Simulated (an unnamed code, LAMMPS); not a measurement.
Crystalline Si sphere of radius 1.0 nm in amorphous Si, 1728 atoms. Cell 32.82 × 32.82 × 32.82 Å, Si1728, 1728 atoms. Prepared with LAMMPS with modified Tersoff potential of Kumagai et al. (Si.tersoff.mod): the sphere held while the rest melts and cools at 10 K/ps, then all annealed 20 ps at 900 K and minimised. 

Basis: localised support functions (accuracy medium) on a full density matrix. k-points: zone centre alone; occupations: Fermi-Dirac, 0.030 eV; spin polarisation not allowed. No spin-orbit coupling.

Geometry partly relaxed: the largest remaining force component is 0.270 eV/Å.

**Question.** What is the computed energy, gap and bonding (PBE, support functions at accuracy medium on the grid of 420 eV run with the unnamed code)?

**Answer.** 
- energy over the perfect crystal(s), per atom = 0.168 eV/atom
- electronic character of the cell = no gap resolved at this smearing
- coordination (neighbours within 2.816 Å) = 1.3 % 3-fold, 92.7 % 4-fold, 5.8 % 5-fold, 0.1 % 6-fold
- Si-Si bonds, mean ± spread = 2.389 ± 0.062 Å
- bond angles, mean ± spread = 108.7° ± 12.0°
- pressure = -0.33 GPa
